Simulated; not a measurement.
**GaSe: element substitutions**

Start from GaSe in the beta-GaS type structure (space group P6_3/mmc, No. 194; a = 3.705 Å, c = 15.508 Å).

Each row replaces one element on all its sites; cell and atoms are relaxed.

Calculations: PBEsol-D3(BJ) (PAW; 420 eV plane waves; without spin-orbit coupling).

| variant | band gap | c/a ratio | volume per atom |
|---|---|---|---|
| base | 0.82 eV | 4.186 | 23.04 Å³ |
| Ga → Cd | 0.50 eV | 3.258 | 28.17 Å³ |
| Se → Os | zero | 6.103 | 14.38 Å³ |
| Ga → B | 1.03 eV | 4.284 | 15.20 Å³ |

A substituted structure can be a hypothetical phase: it was relaxed in the symmetry of its start and not tested for stability. No spin polarisation for GaOs. CdSe and GaOs changed shape or symmetry markedly on relaxing and may have left the parent's structure type.
